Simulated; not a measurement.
Functionals compared on CO on the 1x1 (110) surface of bcc W, one in a 2x2 cell, started at the site 'hollow W-W-W', in the program (plane waves, PAW). The structure was relaxed with PBE; the other rows are single points on it, each with its references at the same level. Cutoff 420 eV (500 eV for r2SCAN).

Slab: 18 atoms, 6.6 Å thick at the start under the adsorbate (thin: gaps and levels are the slab's own); k 6x6x1, smearing 0.1 eV, dipole-corrected; 8 atoms held, the rest relaxed; symmetry of the start imposed; no spin, no spin-orbit, no U, no dispersion correction. At the end C is bonded mainly to one W, at 2.03 Å, with two more W at 2.72 Å. In PBE it is, or lies within 0.03 eV of, the lowest of the starts that converged. These notes are the PBE run's. Adsorption energies are against CO(g). A negative adsorption energy means that the adsorbate is more stable on the surface than in its reference.

```json
[
 {"functional": "PBE", "adsorption energy (eV)": "-1.87", "work function of the top face (eV)": "5.60", "change of the work function (eV)": "0.78", "rough cost of the single point": "–"},
 {"functional": "RPBE", "adsorption energy (eV)": "-1.57", "work function of the top face (eV)": "5.48", "change of the work function (eV)": "0.79", "rough cost of the single point": "around 70 core-seconds (rough)"},
 {"functional": "r2SCAN", "adsorption energy (eV)": "-2.00", "work function of the top face (eV)": "5.71", "change of the work function (eV)": "0.81", "rough cost of the single point": "about 2.2 core-minutes (a rough figure)"}
]
```

The program is a code for electronic structure.
